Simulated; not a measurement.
A computed series for K3Sb: response to strain

Base system: K$_{3}$Sb (space group P6_3/mmc, No. 194; a = 6.015 Å, c = 10.677 Å).

Strains are applied to the cell and any free atomic positions relax.

Computed with PBEsol/PAW, without spin-orbit coupling.

Notes on the quantities. energy relative to the base: free energy F.

```csv
case,electron mass,smallest direct gap,energy relative to the base,width of the top valence band,band gap
base,"0.091 mₑ along c, 0.13 mₑ across (at Γ)",0.46 eV,0 meV/atom,0.30 eV,0.43 eV
isotropic strain −3.00 %,"0.11 mₑ along c, 0.16 mₑ across (at Γ)",0.62 eV,+15 meV/atom,0.35 eV,0.54 eV
isotropic strain −2.25 %,"0.10 mₑ along c, 0.15 mₑ across (at Γ)",0.58 eV,+8.3 meV/atom,0.33 eV,0.52 eV
isotropic strain −1.50 %,"0.100 mₑ along c, 0.14 mₑ across (at Γ)",0.54 eV,+3.6 meV/atom,0.32 eV,0.49 eV
isotropic strain −0.75 %,"0.095 mₑ along c, 0.13 mₑ across (at Γ)",0.50 eV,+0.9 meV/atom,0.31 eV,0.46 eV
```

With Sb present, leaving out spin-orbit coupling can change the band edges. Masses are band curvatures over ±0.01 Å⁻¹ around the edge. Stability against distortions was not tested.
